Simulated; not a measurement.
**SrTiO3: V on a Ti site, symmetric start**

Base system: a 20-atom supercell of SrTiO3 in the cubic perovskite structure (space group Pm-3m, No. 221; a = 3.9070 Å) at its relaxed geometry.

One thing is altered: one Ti atom is replaced by V, atoms relaxed at fixed cell.

Calculations: Kohn–Sham DFT with the r2SCAN functional, run with PAW and 500 eV plane waves, no spin-orbit coupling. Γ-centred 5×5×5 mesh, Fermi–Dirac width 0.01 eV.

```json
[
 {"quantity": "pressure", "base": "0.0 GPa", "changed": "-2.4 GPa", "shift": "-2.4 GPa"},
 {"quantity": "gap of the supercell", "base": "2.26 eV", "changed": "zero", "shift": "–"},
 {"quantity": "energy gained by relaxation", "base": "–", "changed": "0.06 eV", "shift": "–"},
 {"quantity": "largest displacement of a host atom from its site in the perfect cell", "base": "–", "changed": "0.03 Å", "shift": "–"},
 {"quantity": "mean distance from the defect site to its nearest host atoms", "base": "1.95 Å", "changed": "1.93 Å", "shift": "-0.025 Å"}
]
```

Cost of the whole job for the changed cell (relaxation, final SCF and bands): about 9 core-minutes (a rough figure).

Other magnetic orders, which the real material may have, were not ruled out. The cell is small, so the values are those of an ordered compound at a high defect concentration; dilute-limit values will differ. A case with no gap was solved on a k-mesh chosen for an insulator, which is coarse for it. The defect started on the symmetric site and kept its symmetry, so it may sit on a saddle. No Hubbard U is applied, and correlation can decide whether such a compound is a metal. Spin-polarised in the final run: V on a Ti site; the other runs are not. Many cubic perovskites are stable only at high temperature; tilts and polar distortions were not tested. The defect cell is spin-polarised and ends with 1.0 μB.
